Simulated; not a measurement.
Consider a 72-atom cell of (Al,Ga)N started in the wurtzite structure, site fractions Al 0.722, Ga 0.278, short-range order +0.22 in the first shell of the mixed sites (0 is random, a negative value favours unlike neighbours), space group P1 at the end. Its start:

```
CELL_PARAMETERS angstrom
      9.46026     0.00002     0.00009
     -4.73011     8.19267    -0.00005
      0.00009    -0.00001    10.15142
ATOMIC_POSITIONS crystal
  Ga 0.11153 0.22251 0.99821
  Al 0.11051 0.22273 0.50035
  Ga 0.11194 0.55527 0.99766
  Al 0.11175 0.55482 0.50122
  Ga 0.11076 0.88960 0.99558
  Al 0.11104 0.88928 0.50191
  Al 0.44494 0.22322 0.99822
  Al 0.44567 0.22306 0.50056
  Al 0.44509 0.55560 0.99873
  Al 0.44475 0.55570 0.49977
  Ga 0.44609 0.88915 0.99840
  Al 0.44605 0.88943 0.50032
  Ga 0.77706 0.22100 0.99898
  Al 0.77702 0.22077 0.50032
  Ga 0.77578 0.55549 0.99697
  Al 0.77624 0.55495 0.50111
  Al 0.77662 0.88832 0.99850
  Al 0.77679 0.88920 0.50063
  Ga 0.22445 0.11394 0.25182
  Al 0.22285 0.11201 0.74682
  Al 0.22414 0.44455 0.25151
  Al 0.22300 0.44467 0.74735
  Ga 0.22431 0.77791 0.25301
  Al 0.22275 0.77776 0.74533
  Al 0.55573 0.11151 0.25124
  Al 0.55549 0.11125 0.74729
  Al 0.55359 0.44395 0.25056
  Al 0.55473 0.44429 0.74829
  Al 0.55571 0.77682 0.25025
  Al 0.55576 0.77742 0.74813
  Al 0.88796 0.11021 0.25112
  Al 0.88851 0.11059 0.74725
  Ga 0.88810 0.44318 0.25244
  Al 0.88855 0.44381 0.74528
  Ga 0.88654 0.77824 0.25203
  Al 0.88802 0.77787 0.74666
  N  0.10831 0.22479 0.19251
  N  0.11063 0.22261 0.68806
  N  0.11415 0.55270 0.19107
  N  0.11150 0.55478 0.68837
  N  0.11128 0.88901 0.18897
  N  0.11082 0.88921 0.68938
  N  0.45025 0.22517 0.18739
  N  0.44533 0.22301 0.68773
  N  0.44447 0.55541 0.18883
  N  0.44489 0.55592 0.68723
  N  0.45014 0.89148 0.19237
  N  0.44595 0.88927 0.68796
  N  0.77526 0.21703 0.19254
  N  0.77723 0.22100 0.68770
  N  0.77190 0.55276 0.19058
  N  0.77658 0.55518 0.68879
  N  0.77468 0.89151 0.18726
  N  0.77689 0.88897 0.68775
  N  0.22273 0.11165 0.44559
  N  0.22791 0.11453 0.93409
  N  0.22290 0.44464 0.44003
  N  0.22835 0.44731 0.93452
  N  0.22246 0.77793 0.44656
  N  0.22298 0.77793 0.93182
  N  0.55524 0.11125 0.43994
  N  0.55287 0.11390 0.93445
  N  0.55502 0.44429 0.43918
  N  0.54952 0.44188 0.93598
  N  0.55571 0.77743 0.43894
  N  0.55796 0.77436 0.93624
  N  0.88862 0.11051 0.43990
  N  0.88626 0.10562 0.93446
  N  0.88870 0.44430 0.44620
  N  0.88866 0.44419 0.93218
  N  0.88849 0.77791 0.44577
  N  0.88555 0.78048 0.93386
```

The mixing enthalpy is taken against the end members in the wurtzite type, relaxed in the same cell and mesh.

All values below come from PBE (plane waves to 420 eV, PAW). No spin–orbit coupling; PBE gaps are too small against experiment. Its k-point mesh 2×2×2, Fermi–Dirac width 0.01 eV.

| end member | weight | volume per atom (Å³) | PBE gap (eV) |
|---|---|---|---|
| AlN | 0.722 | 10.64 | 4.03 |
| GaN | 0.278 | 11.76 | 1.71 |

Predict the alloy's volume, bond lengths, mixing enthalpy and gap.


```
Property                                                                                                Value
----------------------------------------------------------  -------------------------------------------------
volume per atom                                                                                      10.95 Å³
Al–N bonds                                                      1.911 Å on average, from 1.889 to 1.937 (104)
Ga–N bonds                                                       1.958 Å on average, from 1.941 to 1.982 (40)
mixing enthalpy per site of the mixed sublattice                                                       11 meV
departure of the mean lattice parameter from Vegard's line  under 0.15 %, inside the noise of the relaxations
PBE gap over the mesh and listed points off it                                                        3.23 eV
gap bowing from this cell (PBE)                                                                        0.8 eV
```
